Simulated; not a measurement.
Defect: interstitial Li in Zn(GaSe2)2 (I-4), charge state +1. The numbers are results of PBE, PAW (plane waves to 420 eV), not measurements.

Cell of 56 host sites held at the relaxed PBE lattice; the Γ point alone; Fermi-Dirac width 0.01 eV, spin-restricted; finite-size errors left in. Static, classical nuclei. The charge state is imposed; whether it is stable for some Fermi level was not computed. Sites that were not tried may lie lower.

Barriers: single points on a 2×2×2 k-point mesh shifted by half a step at the bands' geometries.

The step: one Li atom jumps by itself. Atoms about the jump, Cartesian Å from the middle of the jump, before and after:

```csv
atom,x0,y0,z0,x1,y1,z1
Li1,0.00,0.00,-1.27,0.00,0.00,1.27
Se2,-1.45,-1.43,0.13,-1.52,-1.45,0.05
Se3,1.45,1.43,0.13,1.52,1.45,0.05
Se4,1.49,-1.45,2.97,1.44,-1.39,2.86
Zn5,0.04,-2.88,1.54,-0.04,-2.94,1.47
Ga6,2.85,-0.04,1.53,2.95,0.03,1.49
Se7,-1.49,1.45,2.97,-1.44,1.39,2.86
Ga8,-2.85,0.04,1.53,-2.96,-0.04,1.49
Zn9,-0.04,2.87,1.55,0.04,2.94,1.47
Se10,1.43,-1.45,-2.68,1.31,-1.35,-2.54
Se11,-1.43,1.45,-2.67,-1.31,1.35,-2.54
Ga12,0.00,0.00,4.26,0.00,0.00,4.33
```

**Question.** Predict the transition state.

**Answer.** 
```json
[
 {"atom": "Li1", "x": "0.07", "y": "-0.07", "z": "0.43"},
 {"atom": "Se2", "x": "-1.66", "y": "-1.62", "z": "0.16"},
 {"atom": "Se3", "x": "1.67", "y": "1.62", "z": "0.15"},
 {"atom": "Se4", "x": "1.42", "y": "-1.37", "z": "2.77"},
 {"atom": "Zn5", "x": "-0.04", "y": "-2.98", "z": "1.50"},
 {"atom": "Ga6", "x": "2.99", "y": "0.05", "z": "1.50"},
 {"atom": "Se7", "x": "-1.43", "y": "1.39", "z": "2.80"},
 {"atom": "Ga8", "x": "-2.96", "y": "-0.03", "z": "1.52"},
 {"atom": "Zn9", "x": "0.03", "y": "2.97", "z": "1.50"},
 {"atom": "Se10", "x": "1.31", "y": "-1.34", "z": "-2.50"},
 {"atom": "Se11", "x": "-1.30", "y": "1.34", "z": "-2.51"},
 {"atom": "Ga12", "x": "0.00", "y": "0.00", "z": "4.25"}
]
```
It lies 0.88 eV above the start and 0.16 eV above the end. The saddle point's order was not checked. Symmetry-equivalent saddle points exist between the same ends.
